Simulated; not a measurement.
Effective masses and thermopower of GaP under load (space group R3m)

Consider the following.

```
GaP
1.0
    0.05323     2.71841     2.71841
    2.71841     0.05323     2.71841
    2.71841     2.71841     0.05323
Ga P
1 1
Cartesian
  0.00799   0.00799   0.00799
  1.36453   1.36453   1.36453
```

Calculation: r2SCAN with spin-orbit coupling, rigid bands (plane waves, PAW). Condition of this run: biaxial stress in (111) of 4.2 GPa (compression positive) (the target of the relaxation). Cell: cell and atoms relaxed with PBEsol, then loaded as said.

```yaml
band_gap: 1.60 eV
electron conductivity mass (300 K, dilute): 0.35 mₑ
hole conductivity mass (300 K, dilute): 0.41 mₑ
effective density of states N_c (300 K): 5.6e19 cm⁻³
effective density of states N_v (300 K): 1.1e19 cm⁻³
density_of_states_mass_electrons: 1.71 mₑ
density_of_states_mass_holes: 0.57 mₑ
Seebeck coefficient, n-type 1e19 cm⁻³, 300 K: -349 μV/K
best n-type power factor at 300 K for τ = 10 fs (along the Cartesian x axis, equivalent to y and z, not the best direction; densities from 1e16 to 1e21 cm⁻³ tried, whether or not they can be reached): 20 μW/(cm·K²) at 1e20 cm⁻³
Seebeck coefficient, p-type 1e19 cm⁻³, 300 K: 277 μV/K
```

Rigid bands; masses and Seebeck coefficients take one relaxation time τ for all states and one kind of carrier; polarons and phonon drag are left out. Geometry: cell and atoms relaxed with PBEsol.
